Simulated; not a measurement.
How a calculation on a (001) slab of Ni (cut from a parent of space group no. 225; 6 atoms in the cell) responds to its settings

```
Ni
1.0
    2.43961     0.00000     0.00000
   -2.43961     2.43961     0.00000
    0.00000     0.00000    20.68780
Ni
6
Cartesian
  0.00000   0.00000   7.73751
  1.21980   1.21980   6.00000
  0.00000   0.00000  11.21270
  1.21980   1.21980   9.47510
  0.00000   0.00000  14.68780
  1.21980   1.21980  12.95029
```
Moments meant for the start (each program seeds them in its own way; μB, in the order of the atoms Ni Ni Ni Ni Ni Ni): 2.0 2.0 2.0 2.0 2.0 2.0.

Base run A: PBE, PAW files, self-consistent single point.

Its settings: kpoints.mp_grid.grid = 11 11 1; hamiltonian.xc = pbe; hamiltonian.pseudopotentials = {kind: paw} (an earlier, softer set of the program's PAW files); magnetization.spin_polarized = true; scf.occupations.method = gaussian; scf.occupations.width = 0.05 eV.

The starting cell comes from a database of computed structures (which also holds hypothetical and non-ambient phases and stackings), without a prior relaxation at this level. The slab is cut from that crystal, and its faces are unrelaxed. Its lattice was rescaled in the plane by a random factor within 2.5 % of one. The magnetic order is the one reached from the typed start; others were not searched systematically.

ΔF is the free energy per atom less that of run A. 

These are the values that this program gave, and no reference: magnetic slabs can end in a higher state.

| run | kpoints.mp_grid.grid, kpoints.mp_grid.shift | ΔF (meV/atom) | largest force (eV/Å) | size of the net moment (μB/atom) | k-points |
|---|---|---|---|---|---|
| A | 11 11 1, default | 0.00 | 0.409 | 0.65 | 21 |
| B | 7 7 1, default | -1.44 | 0.434 | 0.63 | 10 |
| C | 7 7 1, 0.5 0.5 0 | 5.1 | 0.409 | 0.62 | 16 |
| D | 9 9 1, default | -1.38 | 0.425 | 0.64 | 15 |
| E | 9 9 1, 0.5 0.5 0 | 2.6 | 0.414 | 0.63 | 25 |
| F | 10 10 1, default | 2.1 | 0.420 | 0.68 | 21 |
| G | 10 10 1, 0.5 0.5 0 | 0.69 | 0.416 | 0.67 | 30 |
| H | 11 11 1, 0.5 0.5 0 | 2.8 | 0.413 | 0.68 | 36 |
| I | 11 11 1, 0.5 0 0 | 1.18 | 0.417 | 0.68 | 21 |

Run F against A: The free energy rises by 2.1 meV/atom, the largest force goes from 0.409 to 0.420 eV/Å and the size of the net moment moves little (0.65 to 0.68 μB/atom).

Run E against A: The free energy rises by 2.6 meV/atom, the largest force moves little (0.409 to 0.414 eV/Å) and the size of the net moment hardly changes (0.65 to 0.63 μB/atom).

Run D against A: The free energy falls by 1.4 meV/atom, the largest force goes from 0.409 to 0.425 eV/Å and the size of the net moment moves little (0.65 to 0.64 μB/atom).

Keys are those of the program.
